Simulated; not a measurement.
# Response to strain in HgTe

The parent structure is HgTe in the zinc blende structure (space group F-43m, No. 216; a = 6.6507 Å). Axes: x, y, z lie along the cube axes.

Strains are applied to the cell and any free atomic positions relax.

The values are results of PBE (plane waves to 420 eV, PAW, no SOC), not measurements.

Notes on the quantities. energy relative to the base: free energy F.

```tsv
case	energy relative to the base	shortest interatomic distance
base	0 meV/atom	288.0 pm
tensor shear ε_xy = +0.57 %	+0.3 meV/atom	287.7 pm
tensor shear ε_xy = +0.86 %	+0.7 meV/atom	287.6 pm
tensor shear ε_xy = +1.43 %	+1.8 meV/atom	287.4 pm
tensor shear ε_xy = +1.71 %	+2.6 meV/atom	287.3 pm
tensor shear ε_xy = +1.14 %	+1.2 meV/atom	287.5 pm
tensor shear ε_xy = +0.29 %	+0.1 meV/atom	287.8 pm
tensor shear ε_xy = +2.00 %	+3.5 meV/atom	287.2 pm
```

No phonon test of stability was made. The final runs are not spin-polarised.

The program is an electronic-structure code.
